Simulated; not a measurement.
```xyz
7
Lattice="3.2823 0.0000 0.0000 -1.6411 2.8425 0.0000 0.0000 0.0000 31.8900" Properties=species:S:1:pos:R:3 pbc="T T T"
Se     1.6411     0.9475     9.4765
Mo     0.0000     1.8950    11.1426
Se     1.6411     0.9475    12.9076
Sc     0.0000     1.8950    14.8850
Sc     0.0000     0.0000    17.4231
Sc     0.0000     1.8950    19.9744
Sc     0.0000     0.0000    22.4609
```

Method: PBE+D3(BJ) (plane waves to 420 eV, PAW). Scalar-relativistic, without spin–orbit coupling; the runs are not spin-polarised. Its k-point mesh 15×15×1, Fermi–Dirac width 0.05 eV. A dipole correction is on.

Q: Name the layers and their stacking, and give its binding and band alignment.

A: Sc-slab (1×1) on MoSe2 (1×1), started at antiparallel, shifted by (2/3,1/3) (MoSe2 trigonal-prismatic (1H); facing atoms over hollows or bridges; layers strained to one cell); the local minimum reached from a spacing of 2.9 Å, and another start can end elsewhere.
- step of the vacuum level across the stack (top less bottom) = -0.58 eV
- in-plane strain of Sc-slab against the same thin slab relaxed alone = +1.4 %
- interaction energy of the frozen layers = -159.7 meV/Å²
- interaction energy without the D3 term at this geometry = -100.6 meV/Å²
- work functions of the lower and upper faces = 4.08 and 3.50 eV
- estimate of the barrier from a rigid shift of the sheet's edges = withheld, since binding this strong or this close can mix the sheet's bands with the metal's
- work function of the free Sc-slab face = 3.54 eV
- electron barrier by the Schottky–Mott rule, from the layers frozen as in the stack = -0.21 eV
